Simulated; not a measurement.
```yaml
crystal:
  lattice:
    - [-4.29169, 4.29656, 4.29656]
    - [4.29169, -4.29656, 4.29656]
    - [4.29169, 4.29656, -4.29656]
  atoms:
    - { symbol: Zn, position: [0.00000, 0.25000, 0.75000] }
    - { symbol: Zn, position: [0.00000, 0.50000, 0.50000] }
    - { symbol: Zn, position: [0.00000, 0.75000, 0.25000] }
    - { symbol: Mg, position: [0.25000, 0.00000, 0.75000] }
    - { symbol: Zn, position: [0.00000, 0.00000, 0.00000] }
    - { symbol: Mg, position: [0.25000, 0.25000, 0.50000] }
    - { symbol: Mg, position: [0.25000, 0.50000, 0.25000] }
    - { symbol: Zn, position: [0.50000, 0.75000, 0.75000] }
    - { symbol: Mg, position: [0.25000, 0.75000, 0.00000] }
    - { symbol: Zn, position: [0.50000, 0.00000, 0.50000] }
    - { symbol: Zn, position: [0.50000, 0.25000, 0.25000] }
    - { symbol: Mg, position: [0.75000, 0.50000, 0.75000] }
    - { symbol: Zn, position: [0.50000, 0.50000, 0.00000] }
    - { symbol: Mg, position: [0.75000, 0.75000, 0.50000] }
    - { symbol: Mg, position: [0.75000, 0.00000, 0.25000] }
    - { symbol: Mg, position: [0.75000, 0.25000, 0.00000] }
    - { symbol: O, position: [0.50000, 0.75000, 0.25000] }
    - { symbol: O, position: [0.50000, 0.00000, 0.00000] }
    - { symbol: O, position: [0.50000, 0.25000, 0.75000] }
    - { symbol: O, position: [0.75000, 0.50000, 0.25000] }
    - { symbol: O, position: [0.50000, 0.50000, 0.50000] }
    - { symbol: O, position: [0.75000, 0.75000, 0.00000] }
    - { symbol: O, position: [0.75000, 0.00000, 0.75000] }
    - { symbol: O, position: [0.00000, 0.25000, 0.25000] }
    - { symbol: O, position: [0.75000, 0.25000, 0.50000] }
    - { symbol: O, position: [0.00000, 0.50000, 0.00000] }
    - { symbol: O, position: [0.00000, 0.75000, 0.75000] }
    - { symbol: O, position: [0.25000, 0.00000, 0.25000] }
    - { symbol: O, position: [0.00000, 0.00000, 0.50000] }
    - { symbol: O, position: [0.25000, 0.25000, 0.00000] }
    - { symbol: O, position: [0.25000, 0.50000, 0.75000] }
    - { symbol: O, position: [0.25000, 0.75000, 0.50000] }
```

The mixing enthalpy is taken against the end members in the rock salt type (which need not be the stable form of ZnO), relaxed in the same cell and mesh.

Level of theory: PBE (plane waves to 420 eV, PAW). Scalar-relativistic, without spin–orbit coupling; PBE gaps are too small against experiment. Its k-point mesh 3×3×3, Fermi–Dirac width 0.01 eV.

Task: The cell above is already relaxed at this level. Work out its composition, order, volume and bond lengths from the lattice and positions, and predict its mixing enthalpy and gap.

Result: A 32-atom cell of (Mg,Zn)O started in the rock salt structure, site fractions Mg 0.500, Zn 0.500, short-range order -0.33 in the first shell of the mixed sites (0 is random, a negative value favours unlike neighbours), space group P4/mmm at the end, an ordered arrangement that its symmetry holds.
| Item | Result |
|---|---|
| volume per atom | 9.90 Å³ |
| O–Zn bonds | 2.147 Å on average, from 2.146 to 2.148 (48) |
| Mg–O bonds | 2.147 Å on average, from 2.146 to 2.148 (48) |
| mixing enthalpy per site of the mixed sublattice | -13 meV |
| departure of the mean lattice parameter from Vegard's line | under 0.15 %, inside the noise of the relaxations |
| PBE gap over the mesh and listed points off it | 1.47 eV |
